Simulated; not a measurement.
# Layer couplings of InSb

Some of 13 computed stackings. The model is E = E0 − Σ J_n ⟨s_i s_(i+n)⟩ a layer, n up to 3.

Methods: PBE (plane waves to 420 eV, PAW); HSE06 (plane waves to 420 eV, PAW). Geometries and values that name no level are of the first. Scalar-relativistic, without spin–orbit coupling; with elements this heavy it can move edges by tenths of an eV. HSE06 ran on meshes of its own (6×6×3); its edges and gaps are taken over the mesh and over extra points off it, mostly where PBE has its edges.

| Hägg sequence | E − E(3C) (meV a layer) |
|---|---|
| ----+-+ | +12.4 |
| ---++ | +8.8 |
| ----++++ | +5.5 |
| --+-+ | +17.3 |
| ---+-+++ | +10.9 |
| --++ | +11.0 |
| --+ | +14.5 |
| -----++ | +6.3 |
| -+ | +21.5 |

### Question
Fit the couplings to all stackings.

### Answer
J1 = +10.8, J2 = +0.1, J3 = 0.0 meV, rms error 0.0 meV a layer.
